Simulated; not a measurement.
Start from CsPbCl3 in the cubic perovskite structure (space group Pm-3m, No. 221; a = 5.736 Å).

(Cell as relaxed with PBE.)

Levels (PAW): PBE (420 eV, spin-orbit coupling left out); r2SCAN (500 eV, scalar-relativistic without spin-orbit coupling).

Each level relaxes its own structure.

```tsv
base	PBE	r2SCAN
volume per atom	37.74 Å³	36.52 Å³
lattice parameter a	5.736 Å	5.674 Å
band gap	2.21 eV	2.46 eV
```

It is then changed as follows: a hydrostatic pressure of 3 GPa.

```csv
quantity,PBE,r2SCAN
"electron mass (degenerate bands, along [100])","0.10, 0.80, 0.80 mₑ (at R)","0.10, 0.77, 0.77 mₑ (at R)"
band gap,1.75 eV,1.97 eV
hole mass,0.16 mₑ (at R),0.16 mₑ (at R)
lattice parameter a,5.535 Å,5.494 Å
```

PBE's band gap lies 0.22 eV below r2SCAN's; PBE's lattice parameter a lies 0.041 Å above r2SCAN's (0.7 %); the two agree on the hole mass. Neither level is exact; r2SCAN is the comparison here, not a measurement.

With Pb present, leaving out spin-orbit coupling can change the band edges. Load acts through the strain it causes; cell and atoms are relaxed under it. Effective masses come from finite differences of ±0.01 Å⁻¹. No phonon test of stability was made. Many cubic perovskites are stable only at high temperature; tilts and polar distortions were not tested. This is not the structure that CsPbCl3 has at room temperature and ambient pressure.
